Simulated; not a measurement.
Stackings of MgTe, each relaxed in full at PBE; most need not occur in nature. Hexagonality is the share of layers with hexagonal neighbours. Left out are stackings that lost their coordination or have a gap under 0.1 eV; one stacking stands for each hexagonality.

Values marked by level come from PBE (plane waves to 420 eV, PAW); HSE06 (plane waves to 420 eV, PAW). Geometries and values that name no level are of the first. Spin–orbit coupling is left out; with elements this heavy it can move edges by tenths of an eV. HSE06 ran on meshes of its own (6×6×2, 6×6×1, 6×6×3, 6×6×6); its edges and gaps are taken over the mesh and over extra points off it, mostly where PBE has its edges.

| polytype (h, c layers) | hexagonality (%) | PBE gap (eV) |
|---|---|---|
| 3C (c) | 0 | 2.33 |
| 6H (hcchcc) | 33.30 | 2.34 |
| 12R (hcch) | 50.00 | 2.35 |
| 9R (hch) | 66.70 | 2.36 |
| 2H (hh) | 100.0 | 2.37 |

Does y = a + b x describe these rows, with x the second column and y the third?

Yes, to within rounding: the gap rises steadily with hexagonality, and a straight line from the 3C value to the 2H value meets every row at the digits shown. The whole rise is only 0.04 eV, so a slight curvature could hide in the rounding.
